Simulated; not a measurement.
Consider the following.

```
CELL_PARAMETERS angstrom
      3.55494     0.00000     0.00000
     -1.77747     3.07867     0.00000
      0.00000     0.00000     5.74463
ATOMIC_POSITIONS crystal
  In 0.66667 0.33333 0.50060
  In 0.33333 0.66667 0.00060
  N  0.66667 0.33333 0.87940
  N  0.33333 0.66667 0.37940
```

Computed with PBEsol, rigid bands (plane waves, PAW, scalar-relativistic). Condition of this run: hydrostatic pressure -2 GPa (the target of the relaxation). How the cell was made: cell and atoms relaxed with PBEsol, then loaded as said.

Problem. Is this a good metal at this level?

Solution. No. No gap shows, but r2SCAN opens one on the same cell, so the missing gap may be the functional's error (that test had no spin-orbit coupling). N(E_F) = 0.0086 states/eV a cell at 300 K and the Drude plasma energy along the best axis is 0.21 eV, far under that of a simple or noble metal, which is several eV or more.

Spin-orbit coupling is left out; it can open or close a small gap.
